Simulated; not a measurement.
Subject: the formation energy of BiP (rock salt, Fm-3m) from the elements. Reaction: P (black phosphorus) + Bi (R-3m) → BiP (rock salt). The sign is products less reactants. The value is per atom of the solid.

BiP (rock salt, Fm-3m), 2 atoms in the cell; this is a structure built by hand that this text hasn't matched to a measured one, k-point mesh 10×10×10 on the run's own vectors.
```xyz
2
Lattice="0.0000 2.8855 2.8855 2.8855 0.0000 2.8855 2.8855 2.8855 0.0000" Properties=species:S:1:pos:R:3 pbc="T T T"
Bi     0.0000     0.0000     0.0000
P      2.8855     2.8855     2.8855
```

P (black phosphorus, Cmce), 4 atoms in the cell, k-point mesh 10×8×10 on the run's own vectors. Conventional cell: a = 3.3227 Å, b = 10.1944 Å, c = 4.1607 Å, α = β = γ = 90.00°.

Bi (R-3m), 2 atoms in the cell, k-point mesh 16×16×16 on the run's own vectors. Conventional cell: a = 4.5321 Å, b = 4.5321 Å, c = 11.6526 Å, α = 90.00°, β = 90.00°, γ = 120.00°.

Plane-wave PAW calculations with the program, its default PAW set, cutoff 420 eV, 500 eV for r2SCAN. The structures are at rest with PBE+D3(BJ); other levels are single points on them. Neutral cells; Fermi-Dirac smearing of at most 0.10 eV in the solids, energies taken to zero width. The lattices are those relaxed with PBE+D3(BJ), so at other levels the solids can be strained, which adds to the spread. A dispersion term (D3(BJ), or D4 for r2SCAN) was computed beside these levels and is taken off wherever the name lacks it. No zero-point or thermal terms. Spin-orbit coupling is left out.

Q: Predict the value from PBE.

A: 0.09 eV/atom, for P (black phosphorus) + Bi (R-3m) → BiP (rock salt).

Q: How does the value move with the functional?

A: 
| Level | value (eV/atom) | less PBE |
|---|---|---|
| r2SCAN | 0.11 | 0.02 |
| r2SCAN+D4 | 0.10 | 0.01 |

The levels span 0.02 eV/atom, from PBE (0.09) to r2SCAN (0.11).
